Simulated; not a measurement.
The parent structure is CuCl (space group P3_121, No. 152; a = 3.976 Å, c = 8.974 Å; a hypothetical phase, not in the database extracts checked; made of chains).

Computed with PBEsol, no spin-orbit coupling.

Base values:

* **Smallest direct gap**: 2.32 eV
* **Width of the top valence band**: 0.35 eV
* **Band gap**: 2.06 eV
* **Gap character**: indirect, H → Γ

Perturbation: a hydrostatic pressure of 0.3 GPa, under which the chains collapse into a denser structure (space group P6_422, each Cu bonded to four Cl instead of two).

Question: How does this affect the smallest direct gap?

Answer: The smallest direct gap drops by 1.69 eV to 0.63 eV.

Question: Predict the new width of the top valence band.

Answer: The width of the top valence band rises by 0.66 eV to 1.01 eV.

Question: Estimate the effect on the band gap.

Answer: The band gap shrinks by 1.804 eV, from 2.06 eV to 0.25 eV.

Question: Predict the new gap character.

Answer: The gap character changes from indirect, H → Γ to indirect, A → Γ.

Cell and atoms are relaxed under the load. The changes belong to the collapse into another structure, which is also lower in energy than the chains, and not to a small elastic strain. Whether these cells are dynamically stable was not tested. No Hubbard U is applied. All final runs are without spin polarisation. Along this pressure series the structure jumps between 0 GPa and pressure 0.3 GPa; cells beyond that are another form of it. No dispersion term is included in the PBEsol runs. A zero or small gap of CuCl under pressure 0.3 GPa can be the functional's error rather than a property of the material.
